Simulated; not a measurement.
Starting geometry of a relaxation of a model of amorphous Ga₂₄O₃₇Zn, as a machine-learned potential (CHGNet) left it. It is a model cell: composition and starting density were chosen by hand, and all elements were melted together.

```
Ga24ZnO37
1.0
    9.17250     0.00000     0.00000
    0.00000     9.17250     0.00000
    0.00000     0.00000     9.17250
Ga O Zn
24 37 1
Direct
  0.64260   0.89293   0.09721
  0.64476   0.33591   0.69315
  0.81368   0.26819   0.37535
  0.84673   0.91696   0.36878
  0.33853   0.75337   0.78397
  0.22609   0.95130   0.51408
  0.29919   0.93843   0.05137
  0.52609   0.09382   0.44073
  0.95661   0.19335   0.78754
  0.10923   0.25940   0.50321
  0.40662   0.74144   0.31521
  0.78346   0.58892   0.51537
  0.67216   0.24361   0.02585
  0.08904   0.23427   0.13093
  0.55478   0.97307   0.77264
  0.97793   0.82050   0.64442
  0.96863   0.52856   0.80769
  0.16539   0.60934   0.07611
  0.81498   0.54651   0.14437
  0.09100   0.58604   0.41433
  0.41914   0.43154   0.47631
  0.70210   0.70021   0.84561
  0.39602   0.26159   0.15089
  0.95686   0.92013   0.96861
  0.40674   0.92434   0.41715
  0.98953   0.60319   0.59385
  0.75642   0.24845   0.84145
  0.08947   0.36235   0.80084
  0.25085   0.13770   0.56337
  0.45402   0.40495   0.67565
  0.99117   0.99116   0.76814
  0.57437   0.09065   0.11533
  0.21178   0.67274   0.27439
  0.28458   0.60585   0.90727
  0.92742   0.24078   0.58424
  0.03449   0.90773   0.44993
  0.70283   0.39705   0.49428
  0.48603   0.33271   0.98499
  0.20695   0.78963   0.63594
  0.97215   0.13400   0.00273
  0.45550   0.26709   0.35033
  0.70376   0.91989   0.90099
  0.89801   0.58025   0.32926
  0.75576   0.52535   0.74200
  0.25841   0.10900   0.14571
  0.22104   0.39108   0.11593
  0.01041   0.24053   0.31748
  0.83778   0.88749   0.16708
  0.44863   0.82140   0.13425
  0.91561   0.73753   0.83138
  0.21202   0.43386   0.46976
  0.50479   0.59834   0.40321
  0.72601   0.08244   0.38410
  0.97902   0.53843   0.02409
  0.36691   0.95079   0.85994
  0.75995   0.35035   0.17799
  0.53748   0.76242   0.73131
  0.67911   0.65945   0.04642
  0.78253   0.79774   0.52767
  0.12829   0.82913   0.03848
  0.57139   0.12009   0.64031
  0.31649   0.39776   0.84722
```

All values below come from PBE, scalar-relativistic without spin-orbit coupling (plane waves to 420 eV, PAW). Sampling: the zone centre alone; Fermi-Dirac width 0.02 eV; no spin polarisation. The cell may change its volume and shape.

Neighbours within Ga-Ga 2.68 Å, Ga-O 2.48 Å, Ga-Zn 2.68 Å, O-O 1.58 Å, O-Zn 2.26 Å, Zn-Zn 2.68 Å count as bonded. Two cations that share two anions don't count as bonded, nor two that share one unless they lie closer than Ga-Ga 2.61 Å, Ga-Zn 2.61 Å, Zn-Zn 2.61 Å.

### Question
What does the relaxation do?

### Answer
The energy falls by 6 meV/atom in 15 steps, and the largest force component goes from 0.50 to 0.029 eV/Å. Self-consistency was reached. The volume changes by -1.2 %, to 762.7 Å³ (the energy change holds a step of up to some meV/atom where a fresh plane-wave basis is taken at the new cell). Stress components of up to 0.1 GPa stay. Mean coordination at one set of cut-offs (metal atoms count anions alone where O, N, F or Cl are present): Ga 4.54 to 4.62, O 3.05 to 3.11, Zn 4.00 to 4.00.

### Question
Which 6 atoms move most, and how (Å, apart from the cell's own change and a common shift)?

### Answer

| atom | dx | dy | dz |
|---|---|---|---|
| O32 | -0.06 | -0.25 | -0.27 |
| Ga7 | 0.27 | 0.23 | 0.06 |
| Ga23 | -0.11 | 0.28 | 0.08 |
| O48 | -0.04 | -0.20 | 0.22 |
| O29 | 0.21 | 0.00 | -0.19 |
| O42 | 0.24 | -0.09 | 0.01 |
